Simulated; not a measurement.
Element substitutions in CdTe

Start from CdTe in the zinc blende structure (space group F-43m, No. 216; a = 6.6180 Å).

Each row replaces one element on all its sites; cell and atoms are relaxed.

Level of theory: Kohn–Sham DFT with the PBE functional, run with PAW and 420 eV plane waves, no spin-orbit coupling.

```
variant  band gap  lattice parameter a
-------  --------  -------------------
base      0.59 eV             661.8 pm
Te → Se   0.50 eV             619.6 pm
Te → Cr      zero             636.7 pm
Te → Pt      zero             613.2 pm
```

The magnetic state is the one reached from the starting moments; the real material's order can differ, and small cells can't hold many antiferromagnetic ones. With Pt and Te present, leaving out spin-orbit coupling can change the band edges. Whether these cells are dynamically stable was not tested. As relaxed here, CrCd and CdPt are hypothetical phases, not in the database extracts checked. Spin-polarised in the final run: CrCd; the other runs are not.
